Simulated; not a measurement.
## A computed series for hypothetical P6_3/mmc SiS2: element substitutions

Take SiS2 in the 2H-MoS2 type structure (space group P6_3/mmc, No. 194; a = 3.179 Å, c = 11.316 Å; a hypothetical phase, not in the database extracts checked; layered, stacked along the Cartesian z axis) as the base.

Each row replaces one element on all its sites; cell and atoms are relaxed.

The values are results of PBEsol-D3(BJ) (PAW; 420 eV plane waves; no spin-orbit coupling), earlier PAW set, not measurements.

```tsv
variant	volume per atom	c/a ratio
base	16.51 Å³	3.560
Si → Pt	16.40 Å³	3.015
Si → H	12.37 Å³	2.742
Si → Pb	21.62 Å³	2.844
```

Whether these cells are dynamically stable was not tested. As relaxed here, PtS2, HS2 and PbS2 are hypothetical phases, not in the database extracts checked. All final runs are without spin polarisation. PtS2, HS2 and PbS2 all kept the space group but shrank markedly along c relative to a on relaxing, and may have left the parent's layered structure type. PtS2 has a high density of states at the Fermi level and may be magnetic at this level.
